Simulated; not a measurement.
## Cl on the Ti site (Cl_Ti) in hcp Ti

Computed with PBE, PAW (plane waves to 420 eV). Set-up: 48-site cell; 4×4×4 shifted k-points; start: the Ti site; no Hubbard U; energies good to tenths of an eV; the relaxation kept only the symmetry that the site has in this orthorhombic cell (Pmm2), lower than in the hcp crystal, which lets Cl move off the site along one axis; flagged in the runs: a host that isn't quite at rest in this cell.

The four nearest neighbours of the Cl atom after relaxation (others follow further out), in Å: Ti 2.58, Ti 2.58, Ti 2.71, Ti 2.71.

Formation energies E_f are those of the neutral cell. Chemical conditions: host crystal and elements as references (Δμ(Ti) = 0.00 eV, Δμ(Cl) = 0.00 eV; Cl taken from its element, since no compound that bounds it was computed at this level; only phases computed here count, gases as isolated molecules at 0 K). Reference phases: Cl: Cl2 molecule in a box, Ti: hcp Ti.

| charge | moment (μB) | largest move off a lattice site (Å) | E_f, host crystal and elements as references (eV) |
|---|---|---|---|
| 0 | not spin-polarised | 0.45 | 0.63 |

Flagged in the runs: a host that isn't quite at rest in this cell.

All states together cost roughly 30 core-minutes.
